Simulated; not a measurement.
**Hypothetical ReO3 type ScCl3, pressure series**

The reference is ScCl₃ in the ReO3 type structure (space group Pm-3m, No. 221; a hypothetical phase, not in the database extracts checked).

```cif
data_Cl3Sc
_chemical_formula_sum 'Sc1 Cl3'
_space_group_name_H-M_alt 'P 1'
_space_group_IT_number 1
_cell_length_a 4.98676
_cell_length_b 4.98676
_cell_length_c 4.98676
_cell_angle_alpha 90.000
_cell_angle_beta 90.000
_cell_angle_gamma 90.000
loop_
_space_group_symop_operation_xyz
  'x, y, z'
loop_
_atom_site_label
_atom_site_type_symbol
_atom_site_fract_x
_atom_site_fract_y
_atom_site_fract_z
_atom_site_occupancy
Sc1 Sc 0.00000 0.00000 0.00000 1
Cl1 Cl 0.50000 0.00000 0.00000 1
Cl2 Cl 0.00000 0.00000 0.50000 1
Cl3 Cl 0.00000 0.50000 0.00000 1
```

Cell and atoms are relaxed at each pressure within the cubic cell of one formula unit, which leaves no room for the octahedra to tilt. Real compression of such an open framework may tilt them, which would change volumes and gaps.

The values are results of PBE, no spin-orbit coupling, not measurements.

Notes on the quantities. enthalpy: H = E + PV relative to the base's energy.

```csv
variant,band gap,smallest direct gap,volume per atom,enthalpy
base,2.64 eV,3.19 eV,31.00 Å³,–
pressure −2 GPa,2.56 eV,3.09 eV,32.71 Å³,-0.40 eV/atom
pressure −1 GPa,2.60 eV,3.15 eV,31.79 Å³,-0.20 eV/atom
pressure 0.3 GPa,2.64 eV,3.20 eV,30.79 Å³,+0.06 eV/atom
pressure 0.7 GPa,2.65 eV,3.22 eV,30.51 Å³,+0.13 eV/atom
pressure 1.5 GPa,2.67 eV,3.24 eV,29.99 Å³,+0.29 eV/atom
pressure 3 GPa,2.70 eV,3.28 eV,29.13 Å³,+0.56 eV/atom
pressure 5 GPa,2.72 eV,3.32 eV,28.16 Å³,+0.92 eV/atom
pressure 7.5 GPa,2.73 eV,3.34 eV,27.13 Å³,+1.35 eV/atom
pressure 10 GPa,2.73 eV,3.35 eV,26.27 Å³,+1.77 eV/atom
```

Load acts through the strain it causes; cell and atoms are relaxed under it. No phonon test of stability was made. No other phases were tried under pressure. The final runs are not spin-polarised.
